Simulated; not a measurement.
# Response to strain in HfO2

Base system: HfO$_{2}$ in the fluorite structure (space group Fm-3m, No. 225; a = 5.098 Å). Axes: x, y, z lie along the cube axes.

Strains are applied to the cell and any free atomic positions relax.

Calculations: PBE/PAW, spin-orbit coupling left out.

Notes on the quantities. energy relative to the base: free energy F.

| uniaxial strain ε_zz (%) | energy relative to the base (meV/atom) |
|---|---|
| -3 | 17.7 |
| -2.5 | 12.2 |
| -2 | 7.8 |
| -1.5 | 4.3 |
| -1 | 1.9 |
| -0.5 | ? |
| 0 | 0.0 |

Task: Fit ΔE = Aε² + Bε³ (ε in %) to the rows shown and predict the withheld row.

Result: Least squares on the printed values gives A = 1.89 and B = -0.027 meV/atom (largest residual 0.0 meV/atom); this predicts 0.5 meV/atom, and the run gives 0.5 meV/atom, in agreement.

No phonon test of stability was made. This is not the structure that HfO2 has at room temperature and ambient pressure.
